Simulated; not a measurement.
The reference is Sr in the fcc (Cu type) structure (space group Fm-3m, No. 225; a = 5.923 Å).

The other end (x = 1) is Be in the fcc (Cu type) structure (space group Fm-3m, No. 225; a hypothetical phase, not in the database extracts checked): 7.80 Å³/atom, gap zero; this end may not be an ambient phase.

Method: PBEsol (PAW, no SOC).

For the base:

The shortest interatomic distance is 4.188 Å.

Perturbation: a fraction x = 0.333 of the Sr sites is given to Be, ordered in a cell of 3 atoms (starting symmetry Immm) and fully relaxed.

Tabulated Pauling electronegativity and covalent radius: Sr 0.95, 1.95 Å; Be 1.57, 0.96 Å.

Starting cell:

```xyz
3
Lattice="0.0000 -2.6501 -2.6501 -5.3002 0.0000 0.0000 2.6501 5.3002 -2.6501" Properties=species:S:1:pos:R:3 pbc="T T T"
Sr     0.0000     0.0000     0.0000
Sr     0.0000     2.6501    -2.6501
Be    -2.6501     0.0000    -2.6501
```

**Question.** What happens to the deviation of the volume from the linear?

**Answer.** The deviation of the volume from the linear (Vegard-type) interpolation amounts to -10.5 %.

**Question.** Predict the new mixing energy.

**Answer.** The mixing energy amounts to +0.31 eV/atom (to 0.01 eV only: unlike meshes or grids) (against an end that may be hypothetical).

**Question.** What happens to the shortest interatomic distance?

**Answer.** The shortest interatomic distance shrinks by 0.971 Å, from 4.188 Å to 3.217 Å.

These are small ordered cells, not random alloys; other orderings at the same x differ. Whether these cells are dynamically stable was not tested. Under x(Be) = 0.333, 3 atoms, Immm the cell changed shape so far that it is another structure.
